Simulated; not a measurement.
Cost and result by functional for the adsorption energy of Cl on the 1x1 (111) surface of ScAl3 (cut with top plane 3 Al + Sc), one in a 1x1 cell, started at the site 'bridge Al-Al (span 2.9 Å)', in the program (plane waves, PAW). Single points on the PBE structure, on one kind of machine; costs are rough ratios of the slab run's core time (references not counted) to the cheapest single point. r2SCAN's cost holds its higher cutoff (500 against 420 eV). Differences are taken against r2SCAN for comparison alone: no measured value is at hand, so the table doesn't rank accuracy.

Host crystal: ScAl3, a metal or without a clear band gap (PBE).

Slab: 17 atoms, 7.4 Å thick at the start under the adsorbate (thin: gaps and levels are the slab's own); k 6x6x1, smearing 0.1 eV, dipole-corrected; 8 atoms held, the rest relaxed; held to the start's symmetry, so lower structures may exist; no spin, no spin-orbit, no U, no dispersion correction. At the end Cl sits in a threefold hollow, 2.55 Å from Sc and 2.61 Å from two Al. In PBE it is, or lies within 0.03 eV of, the lowest of the starts that converged. These notes are the PBE run's. Adsorption energies are against ½ Cl2(g). A negative adsorption energy means that the adsorbate is more stable on the surface than in its reference.

```
functional                     relative cost  adsorption energy (eV)  less r2SCAN (eV)
-----------------------------  -------------  ----------------------  ----------------
RPBE                                       1                   -2.15              0.43
r2SCAN                                     2                   -2.58              0.00
PBE (the relaxed run's value)              –                   -2.35              0.24
```

The values span 0.43 eV, while the single points' costs differ by a factor of roughly 2. Differences are of unrounded values.

The program is an electronic-structure code.
